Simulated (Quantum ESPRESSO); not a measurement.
Worked example: self-consistent single point of a sheet of ZrS₂ (3 atoms in the cell) in Quantum ESPRESSO.

Level of theory: PBE+U, PseudoDojo standard norm-conserving (PBE) pseudopotentials (plane waves; Quantum ESPRESSO).

```xyz
3
Lattice="3.6834 0.0000 0.0000 -1.8417 3.1899 0.0000 0.0000 0.0000 16.9473" Properties=species:S:1:pos:R:3 pbc="T T T"
Zr     0.0000     0.0000     8.4737
S      0.0000     2.1266     9.9473
S      1.8417     1.0633     7.0000
```

Reference input (self-consistent single point, DFT, PBE, plane waves, PseudoDojo standard norm-conserving (PBE) pseudopotentials): ecutwfc = 70 Ry; occupations = smearing; smearing = cold; degauss = 0.0036749 Ry; potentials = {Zr: Zr.upf, S: S.upf}; K_POINTS = automatic 8 8 1 0 0 0; conv_thr = 1e-11 Ry; mixing_beta = 0.4. This run's input differs from it in these lines:

```diff
@@ -34,2 +34,4 @@
 8 8 1  0 0 0
+HUBBARD {ortho-atomic}
+U Zr-4d 8
```

Log, with long lists cut:

```
     Self-consistent Calculation

     iteration #  1     ecut=    70.00 Ry     beta= 0.40

     =================== HUBBARD OCCUPATIONS ===================
     ------------------------ ATOM    1 ------------------------
     Tr[ns(  1)] =   1.44040
     eigenvalues:
       0.085  0.092  0.092  0.226  0.226

     Number of occupied Hubbard levels =    1.4404

     negative rho (up, down):  1.088E-07 0.000E+00

     total energy              =    -144.93471661 Ry
     estimated scf accuracy    <       0.57051594 Ry

     iteration #  2     ecut=    70.00 Ry     beta= 0.40

     negative rho (up, down):  1.550E-08 0.000E+00

     total energy              =    -145.06584845 Ry
     estimated scf accuracy    <       0.12975996 Ry

     iteration #  3     ecut=    70.00 Ry     beta= 0.40

     total energy              =    -145.08770552 Ry
     estimated scf accuracy    <       0.02039104 Ry

   [... 11 blocks of this kind left out ...]

     iteration # 15     ecut=    70.00 Ry     beta= 0.40

     total energy              =    -145.09786859 Ry
     estimated scf accuracy    <          4.4E-11 Ry

     iteration # 16     ecut=    70.00 Ry     beta= 0.40
     End of self-consistent calculation

     =================== HUBBARD OCCUPATIONS ===================
     ------------------------ ATOM    1 ------------------------
     Tr[ns(  1)] =   2.16629
     eigenvalues:
       0.097  0.107  0.107  0.386  0.386

     Number of occupied Hubbard levels =    2.1663

     the Fermi energy is    -0.8664 ev

!    total energy              =    -145.09786859 Ry
     estimated scf accuracy    <          7.5E-12 Ry
     smearing contrib. (-TS)   =       0.00000000 Ry
     internal energy E=F+TS    =    -145.09786859 Ry

     Hubbard energy            =       0.44268366 Ry

     convergence has been achieved in  16 iterations

     Forces acting on atoms (cartesian axes, Ry/au):

     atom    1 type  1   force =    -0.00000000    0.00000000    0.00000000
   [... lines left out ...]

     Total force =     0.015871     Total SCF correction =     0.000003

          total   stress  (Ry/bohr**3)                   (kbar)     P=       23.45
   0.00021588   0.00000000   0.00000000           31.76        0.00        0.00
   0.00000000   0.00021588   0.00000000            0.00       31.76        0.00
   0.00000000   0.00000000   0.00004648            0.00        0.00        6.84

   JOB DONE.
```

The run converged in 16 iterations. Against the reference run the force on each S atom reverses, from 0.260 eV/Å towards the Zr plane to 0.289 eV/Å away from it, and the gap on the mesh goes from 1.114 to 2.874 eV. The full log also holds: “c_bands:  1 eigenvalues not converged”.

The starting cell was generated: these elements placed on a structure prototype, without a prior relaxation; it need not be a known phase or ordering of this composition. Its lattice was rescaled in the plane by a random factor within 2.5 % of one. Spin polarisation is off. The U value is a test value, put on a 4d shell that is formally empty in Zr⁴⁺.

Cost on one core of a shared machine: roughly 50 s.
